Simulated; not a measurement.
Given:

```
CELL_PARAMETERS angstrom
      2.61998     1.51264     2.13943
     -2.61998     1.51264     2.13943
      0.00000    -3.02529     2.13943
ATOMIC_POSITIONS crystal
  Bi 0.24999 0.24999 0.24999
  Bi 0.75001 0.75001 0.75001
```

Level of theory: PBEsol with spin-orbit coupling, rigid bands (plane waves, PAW). Condition of this run: hydrostatic pressure 15 GPa with spin-orbit coupling (the target of the relaxation). How the cell was made: cell and atoms relaxed with PBEsol, then loaded as said.

### Question
Predict the product ρ₀λ of resistivity and mean free path that follows from the Fermi surface's area.

### Answer
6.0 ×10⁻¹⁶ Ω·m².

### Question
And the Drude plasma energy and the root-mean-square Fermi velocity at 300 K?

### Answer
10.7 eV; 1.4e6 m/s.

A metal at this level (no band gap); rigid bands, thermally averaged at 300 K, both spins. τ is one relaxation time for all states; the product of resistivity and mean free path takes one path for all states instead.

Bi under load (space group Im-3m) is not the form stable at room temperature and pressure; it is a metastable, high-pressure, high- or low-temperature or hypothetical form.
